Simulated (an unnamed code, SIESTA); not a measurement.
An unnamed-code input for a self-consistent single point of GaCu3 (P1, 8 atoms in the cell) (DFT, LDA (PW92), plane waves, PAW files made with PBE):

Unnamed-code input:
```yaml
# GaCu3
crystal:
  lattice:
    - [5.15739000, 0.00000000, 0.00000000]
    - [-2.57869500, 4.46643100, 0.00000000]
    - [0.00000000, 0.00000000, 4.20124000]
  atoms:
    - { symbol: Ga, position: [0.33489100, 0.66724200, 0.74812700] }
    - { symbol: Ga, position: [0.66956000, 0.33599300, 0.25319100] }
    - { symbol: Cu, position: [0.17544200, 0.33161700, 0.26231000] }
    - { symbol: Cu, position: [0.84033300, 0.66532100, 0.74494900] }
    - { symbol: Cu, position: [0.83401100, 0.17308500, 0.75008600] }
    - { symbol: Cu, position: [0.14806900, 0.82603500, 0.24166800] }
    - { symbol: Cu, position: [0.66847300, 0.83634200, 0.24895900] }
    - { symbol: Cu, position: [0.32922300, 0.16436500, 0.75071000] }
basis:
  ecutwfc: 420.0 eV
kpoints:
  mp_grid: { grid: [5, 5, 5] }
hamiltonian:
  xc: lda
  pseudopotentials: { paw: { folder: ./paw }, kind: paw }
scf:
  occupations: { method: gaussian, width: 0.1 eV }
output:
  forces: true
  eigenvalues: true
  stress: true
```

Question: Give the SIESTA input for the same structure, mesh, smearing and functional.

Answer: One input that does it (others would too):

```
# files in the folder: Ga.psml Cu.psml (PseudoDojo LDA standard)
SystemName  GaCu3
SystemLabel gacu3

NumberOfAtoms                8
NumberOfSpecies              2
%block ChemicalSpeciesLabel
  1 31 Ga
  2 29 Cu
%endblock ChemicalSpeciesLabel
LatticeConstant              1.0 Ang
%block LatticeVectors
     5.157390000    0.000000000    0.000000000
    -2.578695000    4.466431000    0.000000000
     0.000000000    0.000000000    4.201240000
%endblock LatticeVectors
AtomicCoordinatesFormat      Ang
%block AtomicCoordinatesAndAtomicSpecies
     0.006549885    2.980190353    3.143061077  1
     2.586758579    1.500689551    1.063716157  1
     0.049683717    1.481144449    1.102027264  2
     2.618265075    2.971610339    3.129709537  2
     3.854986567    0.773072210    3.151291307  2
    -1.366442744    3.689428331    1.015305268  2
     1.290905032    3.735463835    1.045936509  2
     1.274084204    0.734124931    3.153912880  2
%endblock AtomicCoordinatesAndAtomicSpecies

XC.functional                LDA
XC.authors                   PW92
PAO.BasisSize                DZP
PAO.EnergyShift              0.01 Ry
MeshCutoff                   400 Ry
%block kgrid.MonkhorstPack
    5   0   0  0.0
    0   5   0  0.0
    0   0   5  0.0
%endblock kgrid.MonkhorstPack
OccupationFunction           MP
OccupationMPOrder            0
ElectronicTemperature        0.1 eV

MaxSCFIterations             150
SCF.Mixer.Method             Pulay
SCF.Mixer.Weight             0.2
SCF.Mixer.History            6
SCF.DM.Tolerance             1.0E-05
Diag.ParallelOverK           true
WriteForces                  true
Charge.Mulliken              end
```

Basis, cutoffs, solver keys and any potentials are the target program's own. This input uses DFT, LDA PW92, numerical atomic orbitals DZP, PseudoDojo LDA standard norm-conserving potentials (rewritten from UPF to PSML). LDA parametrisations can differ slightly between programs.

The starting cell comes from a database of computed structures (which also holds hypothetical and non-ambient phases and stackings), without a prior relaxation at this level. For this run, on top of that: atoms moved at random.
